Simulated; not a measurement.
Take SnO₂ in the rutile structure (space group P4_2/mnm, No. 136) as the base.

```
SnO2
1.0
    4.75991     0.00000     0.00000
    0.00000     4.75991     0.00000
    0.00000     0.00000     3.20075
Sn O
2 4
Direct
  0.50000   0.50000   0.50000
  0.00000   0.00000   0.00000
  0.30591   0.30591   0.00000
  0.69409   0.69409   0.00000
  0.80591   0.19409   0.50000
  0.19409   0.80591   0.50000
```

Cartesian axes are those of the cell as printed.

Level of theory: plane-wave PAW DFT at the r2SCAN level (unnamed code 500 eV), no spin-orbit coupling.

Base values:

The electron mass comes out as 0.19 mₑ along c, 0.22 mₑ across (at Γ) and the band gap is 1.77 eV. The hole mass is 1.7 mₑ along c, 1.3 mₑ across (at Γ).

One thing is altered: the cell is compressed by 1.11 % along x with no lateral relaxation, atoms relaxed at fixed cell.

What does the calculation give for the electron mass, band gap and hole mass after the change?

The electron mass goes from 0.19 mₑ along c, 0.22 mₑ across (at Γ) to 0.20 mₑ along z, 0.23 mₑ across (at Γ); the band gap rises by 0.115 eV, from 1.77 eV to 1.88 eV; the hole mass changes from 1.7 mₑ along c, 1.3 mₑ across (at Γ) to 1.4 mₑ along x, 1.2 mₑ along y, 1.7 mₑ along z (at Γ).

The cells carry an imposed strain or load. Effective masses come from finite differences of ±0.01 Å⁻¹. Whether these cells are dynamically stable was not tested. The base started in Pnnm and relaxed to P4_2/mnm at this level.
